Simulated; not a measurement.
An unnamed-code run: Cu3N with a change (tensor shear ε_xz = +0.90 %); PBE (unnamed code; PAW; 420 eV plane waves; spin-orbit coupling left out).

Input:

Unnamed-code input:
```yaml
crystal:
  lattice:
    - [3.8269662371, 0, 0.0344426961]
    - [0, 3.8269662371, 0]
    - [0.0344426961, 0, 3.8269662371]
  atoms:
    - { symbol: N, position: [0, 0, 0] }
    - { symbol: Cu, position: [0.5, 0, 0] }
    - { symbol: Cu, position: [0, 0, 0.5] }
    - { symbol: Cu, position: [0, 0.5, 0] }
basis: { ecutwfc: 420, ecutrho_ratio: 4, xc_grid: 2, fft_grid_basis: typed }
kpoints: { mp_grid: { grid: [9, 9, 9] } }
hamiltonian:
  xc: pbe
  dispersion: none
  pseudopotentials: { kind: paw }
scf: { occupations: { method: fermi_dirac, width: 0.05 }, convergence: { dr2_threshold: 0.0000000004 } }
relax: { f_tol: 0.005, max_steps: 50 }
output: { forces: true, stress: true }
checkpoint: { write: state.ck, write_every: 1000 }
```

Output:

```
Relaxation: its limit of steps is 50 (relax.max_steps)
WARN dft: RAYON_NUM_THREADS=1 ignored (pool sized by the plan → 1); use --threads N
Pseudopotentials: kind: paw
Pseudopotential: N, paw, valence charge 5
Pseudopotential: Cu, paw, valence charge 19
Functional definition: PBE
Crystal: 4 atoms, lattice volume = 56.044 Å³
Basis set: ecut = 420 eV, 1077 PW (Γ), exchange–correlation on 54×54×54 points (8 copies of the dense FFT grid, shifted against one another)
Bands: 38, of which v1, the nominal top of the filled ones, is band 31 counted from 1 (30 counted from 0)
Symmetry: 8 space group operations
Space group: Cmmm (ITA 65), of the structure as read, at distance tolerance 3.8e-5 Å
k-points: 125 of 729
Initial density: superposition of atomic densities (neutral atoms: chi_scale 0, normalization atom), corrected by the library's trained network
Initial wavefunctions: pseudopotential atomic-orbital guess
Eigensolver: davidson
Functional: x = pbe(κ = 0.804, μ = 0.2195149727645171), c = pbe(β = 0.06672455060314922)
SCF iter   1: F=—  HF=-20258.335048 eV  |F-HF|=—  |Δ(HF+E_count)|=         —  Δρ=3.07e-3  dr2=2.40e-3  ethr=1.77e-3  ⟨swp⟩=6.0  Hψ=16476  notcnv=0  defer=64
all-band conjugate gradients solve this SCF's bands
preconditioner: auto → Resta (q_TF=auto, 2.775 Å⁻¹)
SCF iter   2: F=—  HF=-20258.335339 eV  |F-HF|=—  |Δ(HF+E_count)|=   2.91e-4  Δρ=1.63e-3  dr2=5.60e-4  ethr=3.87e-6  ⟨swp⟩=2.6  Hψ=10580  notcnv=0  defer=82
SCF iter   3: F=—  HF=-20258.335299 eV  |F-HF|=—  |Δ(HF+E_count)|=   4.05e-5  Δρ=1.12e-3  dr2=3.82e-4  ethr=9.03e-7  ⟨swp⟩=2.0  Hψ=8061  notcnv=0  defer=82
SCF iter   4: F=—  HF=-20258.335289 eV  |F-HF|=—  |Δ(HF+E_count)|=   1.01e-5  Δρ=2.77e-4  dr2=2.40e-5  ethr=6.15e-7  ⟨swp⟩=2.0  Hψ=6143  notcnv=0  defer=82
SCF iter   5: F=—  HF=-20258.335252 eV  |F-HF|=—  |Δ(HF+E_count)|=   3.64e-5  Δρ=1.46e-4  dr2=9.65e-6  ethr=3.88e-8  ⟨swp⟩=2.0  Hψ=6487  notcnv=0  defer=82
SCF iter   6: F=—  HF=-20258.335258 eV  |F-HF|=—  |Δ(HF+E_count)|=   5.87e-6  Δρ=9.75e-5  dr2=3.43e-6  ethr=1.56e-8  ⟨swp⟩=2.0  Hψ=6702  notcnv=0  defer=82
SCF iter   7: F=—  HF=-20258.335260 eV  |F-HF|=—  |Δ(HF+E_count)|=   2.09e-6  Δρ=5.40e-5  dr2=1.02e-6  ethr=5.54e-9  ⟨swp⟩=2.0  Hψ=6519  notcnv=0  defer=82
SCF iter   8: F=—  HF=-20258.335260 eV  |F-HF|=—  |Δ(HF+E_count)|=   6.37e-8  Δρ=2.15e-5  dr2=1.61e-7  ethr=1.64e-9  ⟨swp⟩=2.1  Hψ=6269  notcnv=0  defer=82
SCF iter   9: F=—  HF=-20258.335260 eV  |F-HF|=—  |Δ(HF+E_count)|=   8.75e-8  Δρ=3.83e-6  dr2=6.47e-9  ethr=2.59e-10  ⟨swp⟩=2.0  Hψ=6641  notcnv=0  defer=82
SCF iter  10: F=—  HF=-20258.335260 eV  |F-HF|=—  |Δ(HF+E_count)|=   8.91e-9  Δρ=9.18e-7  dr2=5.22e-10  ethr=1.04e-11  ⟨swp⟩=2.0  Hψ=6709  notcnv=0  defer=82
SCF iter  11: F=-20258.335260 eV  HF=-20258.335260 eV  |F-HF|=1.31e-10  |Δ(HF+E_count)|=  7.79e-10  Δρ=5.89e-7  dr2=2.10e-10  ethr=1.00e-12  ⟨swp⟩=4.0  Hψ=15347  notcnv=0
SCF 1 converged in 11 iterations: F = -20258.335260 eV  dr2 = 2.10e-10
relax step   1: F+E_penalty+E_count = -20258.33526045 eV  Δ(F+E_penalty+E_count) = +0.000e0 eV  max|allowed force component| = 7.198e-29 eV/Å  Δτ_max = 0.0000 Å  (11 SCF iters, accepted)
the relaxation is at rest under the 8 symmetry operations that the run kept from its start: a minimum is not shown …
SCF converged after 11 iterations
Free energy (F): -20258.335260 eV
Harris-Foulkes:  -20258.335260 eV  (|F-HF|=1.31e-10)
Internal energy: -20258.335214 eV  (E = F + TS)
E sigma→0 (E₀):  -20258.335237 eV
Entropy (-TS):   -0.000046 eV (-0.012 meV/atom)
Fermi energy:    11.232114 eV
--- Per-component energies (eV) ---
  E_band       = -1397.779712
  E_kinetic    = 1027.253165
  E_local      = -15499.147424  (includes V_loc(G=0)·N_el)
  E_nonlocal   = 1226.265430
  E_hartree    = 6827.361134
  E_xc         = -324.918317
  E_vxc        = -417.955783  (∫ρ·V_xc dr)
  E_paw        = -5123.884551  (= ΣΔE_a)
  E_vpaw       = -1388.916251  (= ΣTr[D̂ρ^β])
  E_aug_tail   = 0.000947  (compensation charges beyond the density's cutoff)
  E_ewald      = -8391.265599
  E_smearing   = -0.000046  (= −TS)
  E_closure    = -0.000000  (closes the sum)
  Σ components = -20258.335260   (vs F -20258.335260, Δ=0.00e0)
  [band-id]    e_kinetic+e_local+e_nonlocal+2·e_hartree+e_vxc+e_vpaw+e_augmentation_tail = -1397.777648   (vs E_band -1397.779712, Δ=2.06e-3)
--- Forces (eV/Å), atoms counted from 1 ---
  atom   1  N     -0.00000000     0.00000000    -0.00000000
  atom   2  Cu    -0.00000000     0.00000000     0.00000000
  atom   3  Cu     0.00000000    -0.00000000     0.00000000
  atom   4  Cu    -0.00000000     0.00000000     0.00000000
  max |Σ_I F_I| component: 1.16e-28 eV/Å
--- Stress (GPa, compression-positive) ---
        0.004266       0.000000      -0.342823
        0.000000      -0.015148       0.000000
       -0.342823       0.000000       0.004266
  P = ⅓ Tr σ = -0.0022 GPa (-0.022 kbar)
  The stress holds the Pulay correction. Without it, at fixed plane waves, as pw.x and ABINIT print it: P = -0.2477 GPa
  The stress includes an estimate of the error left by incomplete SCF convergence (largest component -0.0005 GPa).
--- Band table ---
  band table: none
--- Relaxed structure (1 steps of the walk, 1 accepted, 0 SCFs on fresh bases) ---
  F+E_penalty+E_count = -20258.33526045 eV   max|allowed force component| = 7.198e-29 eV/Å
  atoms:
    - { symbol: N, position: [0.0, 0.0, 0.0] }
    - { symbol: Cu, position: [0.49999999999999994, 0.0, -8.673617379884035e-19] }
    - { symbol: Cu, position: [-8.673617379884035e-19, 0.0, 0.49999999999999994] }
    - { symbol: Cu, position: [0.0, 0.5, 0.0] }
```

The cells carry an imposed strain or load. Whether these cells are dynamically stable was not tested. The final runs are not spin-polarised. The cell was made from Cu3N (space group Pm-3m, No. 221) by this change: tensor shear ε_xz = +0.90 %.
